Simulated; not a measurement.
A self-consistent single point of NiO (R3m, 4 atoms in the cell) with the unnamed code.

Method of the run: PBEsol, default PAW files made with PBE (plane waves; the unnamed code).

The change in words: lattice scaled by 0.98; basis.ecutrho_ratio: default → 3. Reference geometry:
```
NiO
1.0
    4.15910     2.07955     2.07955
    2.07955     4.15910     2.07955
    2.07955     2.07955     4.15910
Ni O
2 2
Direct
  0.00347   0.00347   0.00347
  0.50000   0.50000   0.50000
  0.25000   0.25000   0.25000
  0.75000   0.75000   0.75000
```
Moments meant for the start (each program seeds them in its own way; μB, in the order of the atoms Ni Ni O O): 2.0 -2.0 0.0 0.0.

Reference input (self-consistent single point, DFT, PBEsol, plane waves, default PAW files made with PBE): basis.ecutwfc = 420 eV; kpoints.mp_grid.grid = 8 8 8; hamiltonian.xc = pbesol; hamiltonian.pseudopotentials = {kind: paw} (the program's default PAW files); magnetization.spin_polarized = true; scf.occupations.method = fermi_dirac; scf.occupations.width = 0.01 eV. This run's input differs from it in these lines:

Unnamed-code input:
```diff
@@ -3,12 +3,13 @@
   lattice:
-    - [4.159100, 2.079550, 2.079550]
-    - [2.079550, 4.159100, 2.079550]
-    - [2.079550, 2.079550, 4.159100]
+    - [4.075918, 2.037959, 2.037959]
+    - [2.037959, 4.075918, 2.037959]
+    - [2.037959, 2.037959, 4.075918]
   atoms:
-    - { symbol: Ni, position_ang: [0.028864, 0.028864, 0.028864], spin: 2.0 }
-    - { symbol: Ni, position_ang: [4.159100, 4.159100, 4.159100], spin: -2.0 }
-    - { symbol: O, position_ang: [2.079550, 2.079550, 2.079550] }
-    - { symbol: O, position_ang: [6.238650, 6.238650, 6.238650] }
+    - { symbol: Ni, position_ang: [0.028287, 0.028287, 0.028287], spin: 2.0 }
+    - { symbol: Ni, position_ang: [4.075918, 4.075918, 4.075918], spin: -2.0 }
+    - { symbol: O, position_ang: [2.037959, 2.037959, 2.037959] }
+    - { symbol: O, position_ang: [6.113877, 6.113877, 6.113877] }
 basis:
   ecutwfc: 420.0
+  ecutrho_ratio: 3
 kpoints:
```

Log, with long lists cut:

```
SCF iter   1: F=—  HF=-12726.437256 eV  |F-HF|=—  |Δ(HF+E_count)|=         —  Δρ=1.51e-1 (↑1.51e-1 ↓1.50e-1)  dr2=1.21e1  dr2_m=2.87e0  M=0.005 μB ∫|m|=2.199 μB  β_m=0.30  ethr=3.10e-3  ⟨swp⟩=5.0  Hψ=15306  notcnv=0
Mixer restart at iter 1: flushing history
all-band conjugate gradients solve this SCF's bands
preconditioner: auto → Kerker (q_TF=auto, 2.892 Å⁻¹)
spin=Collinear: Kerker preconditioning applied to the charge; magnetization (m = ρ↑ − ρ↓) channel mixes plain (no charge-response kernel on spin).
   [... lines left out ...]
SCF iter  12: F=—  HF=-12729.038286 eV  |F-HF|=—  |Δ(HF+E_count)|=   4.11e-7  Δρ=8.73e-6 (↑8.73e-6 ↓6.28e-6)  dr2=1.27e-8  dr2_m=1.37e-8  M=0.000 μB ∫|m|=2.822 μB  β_m=0.86  ethr=7.15e-10  ⟨swp⟩=2.6  Hψ=7363  notcnv=0  defer=440
SCF iter  13: F=-12729.038286 eV  HF=-12729.038286 eV  |F-HF|=1.39e-8  |Δ(HF+E_count)|=   2.13e-8  Δρ=3.89e-6 (↑2.85e-6 ↓3.89e-6)  dr2=1.53e-8  dr2_m=9.04e-10  M=0.000 μB ∫|m|=2.822 μB  ethr=2.65e-11  ⟨swp⟩=7.6  Hψ=17552  notcnv=0
SCF 1 converged in 13 iterations: F = -12729.038286 eV  dr2 = 1.53e-8
Magnetization: 0.0000 μB (24.0000 up, 24.0000 down)
Absolute magnetization: 2.8219 μB (∫|ρ↑−ρ↓|, with the PAW one-centre terms)
Spin contamination: 1.3658 ħ² per cell (⟨S²⟩ above its minimum at these occupations)
Per-site moments (μB) at R_I (Å): [(1.264177612136919, 0.8291539213196729), (-1.2670134528454442, 0.8406580874999996), (-0.013365649524491248, 0.8406580874999996), (0.012922428415582166, 0.8291539213196729)]
Free energy (F): -12729.038286 eV
Internal energy: -12729.038286 eV  (E = F + TS)
E sigma→0 (E₀):  -12729.038286 eV
Fermi energy:    15.801572 eV
--- Forces (eV/Å), atoms counted from 1 ---
  atom   1  Ni    -0.33567876    -0.33567876    -0.33567876
  atom   2  Ni     0.17218560     0.17218560     0.17218560
   [... lines left out ...]
       -0.459817      -0.459817       7.923995
  P = ⅓ Tr σ = 7.9240 GPa (79.240 kbar)
  The stress holds the Pulay correction, which leaves out the density cutoff's part. Without it, at fixed plane waves, as pw.x and ABINIT print it …
settings of this run that can trade accuracy for cost: basis.ecutrho_ratio < 4. Do not mix this run's numbers with those of runs without the same settings …
```

The run converged in 13 iterations. Against the reference run the free energy rises by 2.2 meV/atom, the pressure goes from -5.79 to 7.92 GPa, the largest force goes from 0.489 to 0.581 eV/Å and the gap on the mesh goes from 0.744 to 0.759 eV. The full log also holds: “WARN basis.ecutrho_ratio = 3 (ecutrho = 1260 eV) is below the records' recommended cutoff”.

The starting cell has typed, rounded lattice constants, without a prior relaxation at this level. Its lattice was rescaled by up to half a per cent. One atom was moved a little off its site on purpose. For this run, on top of that: lattice scaled by 0.98. The magnetic order is the one reached from the typed start; others were not searched systematically. The unnamed code's pressure includes its estimate of the finite-basis (Pulay) stress. Without the estimate this run gives 7.11 GPa. The density cutoff (1260 eV) lies below the one recommended for these files.
